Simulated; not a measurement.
Take Si in the diamond structure (space group Fd-3m, No. 227) as the base.

```xyz
2
Lattice="0.0000 2.7222 2.7222 2.7222 0.0000 2.7222 2.7222 2.7222 0.0000" Properties=species:S:1:pos:R:3 pbc="T T T"
Si     2.7222     2.7222     2.7222
Si     4.0832     4.0832     4.0832
```

Cartesian axes are those of the cell as printed.

All numbers come from DFT with r2SCAN, PAW potentials and a 500 eV plane-wave cutoff, spin-orbit coupling left out.

Free-standing slabs (2 atom(s) a layer) normal to [110] with 15 Å of vacuum; in-plane cell held at bulk.

One change was made to it. Results:

```
quantity                          base    after
-----------------------------  -------  -------
band gap                       0.78 eV     zero
shortest interatomic distance  2.357 Å  2.237 Å
```

Task: Name the change that was made.
A. 4 layers
B. 7 layers
C. 1 layer

Result: C, 1 layer. For comparison, the shortest interatomic distance in the other runs: 7 layers gives 2.257 Å; 4 layers gives 2.266 Å.

All runs were without spin polarisation, and the slabs' atoms were relaxed from the bulk cut and kept its symmetry. The cut leaves dangling bonds, so the zero gap belongs to this symmetric, non-magnetic state; buckling, reconstruction or magnetic order could open a gap and was not tested.
